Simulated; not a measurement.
The reference is Y in the hcp (Mg type) structure (space group P6_3/mmc, No. 194; a = 3.652 Å, c = 5.703 Å; relaxed with 0.1 eV smearing). Axes: x lies along a and z along c of the hexagonal cell.

Computed with DFT with PBE, PAW potentials and a 420 eV plane-wave cutoff, no spin-orbit coupling.

It is then changed as follows: the cell is stretched by 3.00 % along x with no lateral relaxation, atoms relaxed at fixed cell.

Problem. Predict the stress tensor and what it implies for the stiffness.

Solution. Stress of the strained cell less that of the base (GPa, compression positive):
```
   -2.1     0.0     0.0
    0.0    -0.7     0.0
    0.0     0.0    -0.6
```

Then −Δσ_ii/ε with ε = 0.0300 gives secant stiffness values (nonlinear terms included at this strain): C11 ≈ 69 GPa, C12 ≈ 24 GPa and C13 ≈ 20 GPa.

As a check, the harmonic strain energy −½ V₀ Δσ:ε is 6.4 meV/atom; the computed energy rise is 6.5 meV/atom.

No phonon test of stability was made. The final runs are not spin-polarised.
